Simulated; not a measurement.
The reference is PbSe in the rock salt structure (space group Fm-3m, No. 225; a = 6.218 Å). Axes: x, y, z lie along the cube axes.

Level of theory: PBE, PAW, 420 eV (spin-orbit coupling left out), earlier PAW set.

Strains are applied to the cell and any free atomic positions relax; under biaxial strain the out-of-plane vector relaxes too.

One change was made to it. Results:

The energy rises by 15 meV/atom; the gap character remains direct at L.

Name the change that was made.
A. biaxial strain +3.29 %, plane normal [111], relaxed out of plane
B. strain tensor (xx, yy, zz, yz, xz, xy) = (+1.88, −1.50, −0.27, +0.20, −1.91, −0.45) %
C. isotropic strain +2.00 %
D. biaxial strain +0.74 %, plane normal [001], relaxed out of plane
E. uniaxial strain ε_xx = +1.00 %

C, isotropic strain +2.00 %. For comparison, the energy relative to the base in the other runs: biaxial strain +3.29 %, plane normal [111], relaxed out of plane gives +13 meV/atom; biaxial strain +0.74 %, plane normal [001], relaxed out of plane gives +1.3 meV/atom; strain tensor (xx, yy, zz, yz, xz, xy) = (+1.88, −1.50, −0.27, +0.20, −1.91, −0.45) % gives +7.9 meV/atom; uniaxial strain ε_xx = +1.00 % gives +1.0 meV/atom.

Spin-orbit coupling, missing from the scalar runs, can matter with Pb. Stability against distortions was not tested. k-point labels follow each cell's own Brillouin zone.
